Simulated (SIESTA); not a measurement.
Several settings converged on a (001) slab of Sb (cut from a parent of space group no. 166; 6 atoms in the cell)

```
CELL_PARAMETERS angstrom
      4.33155     0.00000     0.00000
     -2.16578     3.75123     0.00000
      0.00000     0.00000    23.81241
ATOMIC_POSITIONS crystal
  Sb 0.00000 0.00000 0.29396
  Sb 0.66667 0.33333 0.70604
  Sb 0.66667 0.33333 0.45252
  Sb 0.33333 0.66667 0.38894
  Sb 0.33333 0.66667 0.61106
  Sb 0.00000 0.00000 0.54749
```

Base method: GGA PBEsol, numerical atomic orbitals DZP, PseudoDojo PBEsol standard norm-conserving potentials (rewritten from UPF to PSML) (SIESTA).

Base settings: XC.functional = GGA; XC.authors = PBEsol; potentials = PseudoDojo PBEsol standard; PAO.BasisSize = DZP; PAO.EnergyShift = 0.005 Ry; MeshCutoff = 300 Ry; kgrid.MonkhorstPack = 4 4 1; OccupationFunction = FD; ElectronicTemperature = 100 meV; MaxSCFIterations = 150.

Core times come from one kind of shared machine, to one figure; runs under 30 s give none.

**The vacuum**

The mesh stays at the base's, so the ladder's end is converged at best in this setting alone.

Only quantities that move along the ladder and can be compared are tabulated; forces are left out, as grid noise moves with the cell.

| vacuum between outermost atoms (Å) | free energy less the last step's (meV/atom) |
|---|---|
| 3.0 | -143.97 |
| 4.0 | -43.98 |
| 5.0 | -14.18 |
| 6.0 | -1.79 |
| 7.0 | -0.12 |
| 8.0 | -0.05 |
| 10.0 | 0.03 |
| 12.0 | 0.11 |
| 14.0 | -0.26 |
| 17.0 | -0.08 |
| 20.0 | -0.08 |
| 25.0 | 0.13 |
| 30.0 | 0.00 |

Smallest vacuum between outermost atoms (Å) that holds the free energy within 0.5 meV/atom of the last step, with all finer ones: 7.0; the step before is off by 1.8 meV/atom.

**The k-point mesh**

Only quantities that move along the ladder and can be compared are tabulated.

```tsv
kgrid.MonkhorstPack	free energy less the last step's (meV/atom)	largest difference of a force vector from the last step's (eV/Å)	core time / last (rough)
2 2 1	208.01	1.653	0.4
3 3 1	2.24	0.704	0.4
4 4 1	-24.66	0.457	0.4
5 5 1	-13.49	0.166	0.4
6 6 1	-11.59	0.122	0.4
7 7 1	-8.91	0.048	0.4
8 8 1	-0.40	0.064	0.5
9 9 1	2.23	0.032	0.5
10 10 1	-0.23	0.029	0.5
12 12 1	-1.66	0.023	0.6
14 14 1	-0.39	0.013	0.6
16 16 1	0.09	0.008	0.7
19 19 1	0.07	0.002	0.8
23 23 1	0.00	0.000	1
```

Coarsest kgrid.MonkhorstPack that holds the free energy within 1 meV/atom of the last step, with all finer ones: 14 14 1; the step before is off by 1.7 meV/atom.

Coarsest kgrid.MonkhorstPack that holds the forces within 0.02 eV/Å of the last step, with all finer ones: 14 14 1; the step before is off by 0.023 eV/Å.

**The cutoff of the real-space grid**

The mesh stays at the base's, so the ladder's end is converged at best in this setting alone.

Only quantities that move along the ladder and can be compared are tabulated.

```tsv
MeshCutoff	free energy less the last step's (meV/atom)	core time / last (rough)
150 Ry (158 Ry used)	-39.81	–
180 Ry (195 Ry used)	-26.63	–
210 Ry (227 Ry used)	-14.39	0.2
255 Ry (281 Ry used)	-7.70	0.3
300 Ry (305 Ry used)	-7.29	0.3
360 Ry (404 Ry used)	-2.22	0.5
450 Ry (453 Ry used)	-1.89	0.5
600 Ry (632 Ry used)	0.00	1
```

State of the free energy at the end of the ladder: still drifting one way, by 2.2 meV/atom over the last two steps, so the last step is no safe reference.

Two neighbours can agree and both be off: 255 Ry and 300 Ry differ by 0.41 meV/atom in the free energy, yet lie about 7.3 meV/atom from the last step.

On the base run: the starting cell has typed, rounded lattice constants, without a prior relaxation at this level. The slab is cut from that crystal through its covalent bilayers, not between them where Sb naturally cleaves, so each face ends in half a bilayer with broken bonds; the faces are unrelaxed. Its lattice was rescaled by up to half a per cent. Values carry the incompleteness of an atom-centred basis. In the base run, forces exceed 1 eV/Å. Without a gap this mesh is coarse (it stands for a supercell whose shortest in-plane vector is 17 Å).
